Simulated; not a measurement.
Substrate model: beta-cristobalite SiO2(111) with single silanols, 2x2 cell, lowest Si atoms H-capped and held; cell 10.3 x 10.3 Å at 60°; in-plane lattice constant set by hand; about 7 Å thick over the host's atoms, 24 atoms held. Level of theory: PBE-D3(BJ) (plane waves to 420 eV, PAW). k mesh 1 x 1 x 1. The slab states were run without spin polarisation. A thicker slab, a larger cell or a denser mesh can move such energies by a tenth of an eV or more. All energies are electronic energies at 0 K, without vibrations. Each state was relaxed from one prepared geometry.

One H2O a cell is brought to the surface left by an earlier step (AlH3 exchanges a ligand with a surface O-H group and H2 forms), after H2 has left. Relaxed result near the molecule:

| atom | x (Å) | y (Å) | z (Å) |
|---|---|---|---|
| Si(12) | 7.375 | 4.572 | 7.566 |
| O(28) | 10.956 | 5.205 | 7.556 |
| O(50) | 7.807 | 4.252 | 9.096 |
| O(52) | 12.741 | 4.220 | 9.245 |
| H(53) | 11.962 | 3.923 | 9.752 |
| O(54) | 9.970 | 8.731 | 9.233 |
| H(55) | 9.850 | 7.802 | 9.510 |
| Al(a0) | 9.146 | 4.740 | 10.093 |
| H(a2) | 10.261 | 3.633 | 10.412 |
| H(a3) | 9.540 | 6.291 | 10.175 |
| O(b0) | 7.881 | 4.665 | 11.661 |
| H(b1) | 7.061 | 4.431 | 11.174 |
| H(b2) | 7.716 | 5.526 | 12.083 |

**Question.** What is the adsorption energy against the free H2O and the slab before, and how much of it is dispersion?

**Answer.** -0.79 eV (negative: bound); the D3 term gives -0.01 eV of it. Bonds to the surface: Al(a0)-O(b0) 2.02 Å.

Here AlH3 is the monomer. The cristobalite slab is an idealised model of a hydroxylated silica surface, not a relaxed bulk phase.
